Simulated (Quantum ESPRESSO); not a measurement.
Quantum ESPRESSO run on Rb₂S (P1, 3 atoms in the cell): self-consistent single point.

Computed with PBEsol, PseudoDojo standard norm-conserving (PBESOL) pseudopotentials (plane waves; Quantum ESPRESSO).

The change in words: atoms moved at random. Reference geometry:
```yaml
crystal:
  lattice:
    - [-3.82216, 0.00000, 3.82216]
    - [0.00000, 3.82216, 3.82216]
    - [-3.82216, 3.82216, 0.00000]
  atoms:
    - { symbol: Rb, position: [0.75000, 0.75000, 0.75000] }
    - { symbol: Rb, position: [0.25000, 0.25000, 0.25000] }
    - { symbol: S, position: [0.00000, 0.00000, 0.00000] }
```

Reference input (self-consistent single point, DFT, PBEsol, plane waves, PseudoDojo standard norm-conserving (PBESOL) pseudopotentials): ecutwfc = 55 Ry; occupations = smearing; smearing = fermi-dirac; degauss = 0.0036749 Ry; potentials = {Rb: Rb.upf, S: S.upf}; K_POINTS = automatic 5 5 5 0 0 0; conv_thr = 1e-10 Ry; mixing_beta = 0.5. This run's input differs from it in these lines:

```diff
@@ -10,4 +10,3 @@
 &SYSTEM
-   ibrav = 2
-   A = 7.64432800
+   ibrav = 0
    nat = 3
@@ -26,6 +25,10 @@
 S     32.0600  S.upf
+CELL_PARAMETERS {angstrom}
+   0.00000000     3.82216400     3.82216400
+   3.82216400     0.00000000     3.82216400
+   3.82216400     3.82216400     0.00000000
 ATOMIC_POSITIONS {angstrom}
-Rb   -5.73324600    5.73324600    5.73324600
-Rb   -1.91108200    1.91108200    1.91108200
-S     0.00000000    0.00000000    0.00000000
+Rb    5.73001245    5.71036653    5.69422171
+Rb    1.91006913    1.88742280    1.88167809
+S     0.00425025    0.04654249    0.06843585
 K_POINTS {automatic}
```

Log, with long lists cut:

```
     Self-consistent Calculation

     iteration #  1     ecut=    55.00 Ry     beta= 0.50

---- Real-time Memory Report at c_bands before calling an iterative solver
           142 MiB given to the printing process from OS
           109 MiB allocation reported by mallinfo(arena+hblkhd)
------------------

     total energy              =    -130.31551071 Ry
     estimated scf accuracy    <       0.37260050 Ry

     iteration #  2     ecut=    55.00 Ry     beta= 0.50

---- Real-time Memory Report at c_bands before calling an iterative solver
           159 MiB given to the printing process from OS
   [... lines left out ...]

---- Real-time Memory Report at c_bands before calling an iterative solver
           168 MiB given to the printing process from OS
           129 MiB allocation reported by mallinfo(arena+hblkhd)
------------------

     total energy              =    -130.43638993 Ry
     estimated scf accuracy    <          4.9E-09 Ry

     iteration # 10     ecut=    55.00 Ry     beta= 0.50

---- Real-time Memory Report at c_bands before calling an iterative solver
           169 MiB given to the printing process from OS
           131 MiB allocation reported by mallinfo(arena+hblkhd)
------------------
     End of self-consistent calculation

     the Fermi energy is     4.5781 ev

!    total energy              =    -130.43638993 Ry
     estimated scf accuracy    <          5.6E-11 Ry
     smearing contrib. (-TS)   =      -0.00000000 Ry
     internal energy E=F+TS    =    -130.43638993 Ry

     convergence has been achieved in  10 iterations

     Forces acting on atoms (cartesian axes, Ry/au):

     atom    1 type  1   force =    -0.00052433    0.00293870    0.00479959
     atom    2 type  1   force =     0.00101732    0.00315361    0.00408626
     atom    3 type  2   force =    -0.00049299   -0.00609231   -0.00888584

     Total force =     0.013264     Total SCF correction =     0.000003

          total   stress  (Ry/bohr**3)                   (kbar)     P=        2.88
   0.00002139  -0.00000120   0.00000054            3.15       -0.18        0.08
  -0.00000120   0.00001965   0.00000457           -0.18        2.89        0.67
   0.00000054   0.00000457   0.00001768            0.08        0.67        2.60

   JOB DONE.
```

The run converged in 10 iterations. Against the reference run the free energy rises by 5.7 meV/atom, the pressure hardly changes (0.20 to 0.29 GPa), the largest force goes from 0.000 to 0.277 eV/Å and the gap on the mesh goes from 2.058 to 2.042 eV. The full log also holds: “c_bands:  1 eigenvalues not converged”.

The starting cell comes from a database of computed structures (which also holds hypothetical and non-ambient phases and stackings), without a prior relaxation at this level. Its lattice was rescaled by a random factor within 2.5 % of one. For this run, on top of that: atoms moved at random.

Cost on one core of a shared machine: roughly 2 min.
